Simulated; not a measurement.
GaAs (Pa-3, No. 205, 16 atoms in the cell; start mp-15619; a measured phase of this formula has another space group): properties by level of theory

```csv
level (code),lattice constant a (Å),cohesive energy (eV/atom)
LDA,6.860,3.92
PBE,7.047,3.00
PBE-D3(BJ),6.948,3.35
```

Caveats: the relaxation could not lower the start's symmetry, so the cell can be a saddle point above a distorted one (LDA, PBE, PBE-D3(BJ)). The program's density-functional and Hartree–Fock values are scalar-relativistic unless marked +SOC, with PAW data made under PBE.

Free atoms are spin-polarised, in the lowest state found; at levels without +SOC their spin–orbit coupling is left out.

A start named mp-… is a Materials Project structure, which need not be a measured phase.

The program is a quantum-chemistry and plane-wave code.
